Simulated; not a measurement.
A periodic cell of CdSe (wurtzite) whose third vector is tilted, so that it holds one planar fault; atoms relaxed along the normal.

```yaml
crystal:
  lattice:
    - [4.38274, 0.00000, 0.00000]
    - [2.19137, 8.09932, 0.00000]
    - [0.73046, -0.79420, 16.76492]
  atoms:
    - { symbol: Cd, position: [0.86425, 0.98616, 0.85600] }
    - { symbol: Se, position: [0.33187, 0.01928, 0.95093] }
    - { symbol: Cd, position: [0.33303, 0.32106, 0.03864] }
    - { symbol: Se, position: [0.59743, 0.48393, 0.96363] }
    - { symbol: Cd, position: [0.59931, 0.78538, 0.04799] }
    - { symbol: Se, position: [0.06642, 0.81873, 0.14531] }
    - { symbol: Cd, position: [0.90290, 0.11960, 0.22378] }
    - { symbol: Se, position: [0.32522, 0.28645, 0.18934] }
    - { symbol: Cd, position: [0.16409, 0.58624, 0.25678] }
    - { symbol: Se, position: [0.63274, 0.61889, 0.34689] }
    - { symbol: Cd, position: [0.47006, 0.91938, 0.42148] }
    - { symbol: Se, position: [0.89376, 0.08559, 0.38065] }
    - { symbol: Cd, position: [0.73115, 0.38606, 0.45491] }
    - { symbol: Se, position: [0.19984, 0.41869, 0.54488] }
    - { symbol: Cd, position: [0.03725, 0.71914, 0.61909] }
    - { symbol: Se, position: [0.46095, 0.88536, 0.57823] }
    - { symbol: Cd, position: [0.29825, 0.18586, 0.65294] }
    - { symbol: Se, position: [0.76691, 0.21850, 0.74300] }
    - { symbol: Cd, position: [0.60594, 0.51822, 0.80970] }
    - { symbol: Se, position: [0.02814, 0.68512, 0.77582] }
```

k-points: Γ-centred 6×3×2 mesh; occupations: Fermi-Dirac, 0.050 eV; spin polarisation not allowed. Scalar-relativistic, no spin-orbit coupling.

**Question.** By how much is the crystal slipped, and what fault energy does PBE run with an electronic-structure code give against the unslipped cell?

**Answer.** On the pyramidal I {10-11} plane the upper crystal moved by 2/12 of 1/3<11-20>, a shift of (0.73, 0.00) Å; the fault energy is 454 mJ/m² at the held height of the stack.
